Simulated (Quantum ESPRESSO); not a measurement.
## Short convergence ladders for Lu (P6_3/mmc, 2 atoms in the cell)

```xyz
2
Lattice="1.7412 -3.0159 0.0000 1.7412 3.0159 0.0000 0.0000 0.0000 5.5222" Properties=species:S:1:pos:R:3 pbc="T T T"
Lu     1.7412     1.0053     1.3806
Lu     1.7412    -1.0053     4.1417
```

Base method: PBE, PSlibrary ultrasoft (PBE) pseudopotentials (plane waves; Quantum ESPRESSO 7.5).

Base settings: ecutwfc = 50 Ry; ecutrho = 400 Ry; occupations = smearing; smearing = gaussian; degauss = 0.0073499 Ry; potentials = {Lu: Lu.pbe-spdn-rrkjus_psl.1.0.0.UPF}; K_POINTS = automatic 5 5 3 0 0 0; conv_thr = 1e-10 Ry.

The count of work is k-points × plane waves × bands × iterations; it is no time. Core times come from one kind of shared machine, to one figure; runs under 30 s give none.

**Zone-centre phonons against the mesh**

In this ladder: ph.x.tr2_ph = 1e-14; ph.x.fildyn = dyn.G; dynmat.x.fildyn = dyn.G; dynmat.x.asr = crystal.

Frequencies are those of the unrelaxed cell, without the LO-TO term of polar crystals.

Only quantities that move along the ladder and can be compared are tabulated.

| K_POINTS | highest zone-centre frequency (cm⁻¹) | core time / last (rough) |
|---|---|---|
| automatic 3 3 2 0 0 0 | 125.5 | 0.2 |
| automatic 4 4 2 0 0 0 | 99.4 | 0.2 |
| automatic 6 6 3 0 0 0 | 113.6 | 0.3 |
| automatic 7 7 4 0 0 0 | 111.7 | 0.2 |
| automatic 10 10 6 0 0 0 | 118.5 | 0.8 |
| automatic 13 13 7 0 0 0 | 117.1 | 1 |

Coarsest K_POINTS that holds the highest zone-centre frequency within 10 cm⁻¹ of the last step, with all finer ones: automatic 6 6 3 0 0 0, at about 0.3 of the last step's time; the step before is off by 18 cm⁻¹.

**Zone-centre phonons against the SCF threshold**

In this ladder: ph.x.tr2_ph = 1e-14; ph.x.fildyn = dyn.G; dynmat.x.fildyn = dyn.G; dynmat.x.asr = crystal.

The mesh stays at the base's, so the ladder's end is converged at best in this setting alone.

Frequencies are those of the unrelaxed cell, without the LO-TO term of polar crystals.

Only quantities that move along the ladder and can be compared are tabulated.

| conv_thr | highest zone-centre frequency (cm⁻¹) | core time / last (rough) |
|---|---|---|
| 7.3e-05 Ry | 124.4 | 1 |
| 7.3e-07 Ry | 121.6 | 0.7 |
| 7.3e-09 Ry | 121.6 | 1 |
| 7.3e-11 Ry | 121.7 | 1 |
| 7.3e-13 Ry | 121.7 | 1 |

Coarsest conv_thr that holds the highest zone-centre frequency within 1 cm⁻¹ of the last step, with all finer ones: 7.3e-07 Ry; the step before is off by 2.8 cm⁻¹.

**The size of a vacancy's supercell**

On Lu (P6_3/mmc, 4 atoms in the cell), and larger cells.

Steps: 2 x 1 x 1 supercell, one Lu atom taken out, nothing relaxed; 2 x 2 x 1 supercell, one Lu atom taken out, nothing relaxed; and so on, with the mesh thinned in proportion.

Only quantities that move along the ladder and can be compared are tabulated.

```tsv
atoms	unrelaxed vacancy energy (eV)	count of work / last	core time / last (rough)
4	1.847	0.22	0.2
8	2.225	0.21	0.2
16	2.018	1.0	1
```

Smallest size that holds the unrelaxed vacancy energy within 0.1 eV: not settled: the last two steps still differ by 0.21 eV, over half the tolerance, so the ladder does not show it.

On the base run: the starting cell has typed, rounded lattice constants, without a prior relaxation at this level. Its lattice was rescaled by up to half a per cent. Without a gap this mesh is coarse (it stands for a supercell whose shortest vector is 17 Å).
